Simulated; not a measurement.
```
SnSe2
1.0
    3.67823     0.00000     0.00000
   -1.83911     3.18544     0.00000
    0.00000     0.00000     5.12823
Sn Se
1 2
Cartesian
  0.00000   0.00000   0.00000
  0.00000   2.12363   1.57331
  1.83911   1.06181   3.55492
```

The cell was generated from a structure type, relaxed within its symmetry, and need not be the phase found at ambient conditions. The run noted for one of its cells that some bands missed the eigensolver's tolerance. Spin-orbit coupling is not included. The pressure is 15 GPa. The cell above is the starting one; at this pressure and 0 K the run gives a = 3.661 Å and c = 5.192 Å. The structure is held there; whether it is the stable one at that pressure was not tested.

Problem. By how much do the lattice constants and the volume change from 300 K to 450 K (the quasi-harmonic free energy, LDA functional, plane-wave PAW), and how far does the bulk modulus soften?

Solution. a by 0.07 %, c by 0.11 %, the volume by 0.25 %; B_T goes from 125 to 123 GPa. Whether this phase is the stable one at each condition was not tested.

The PAW data sets were generated under PBE and serve the other functionals too.
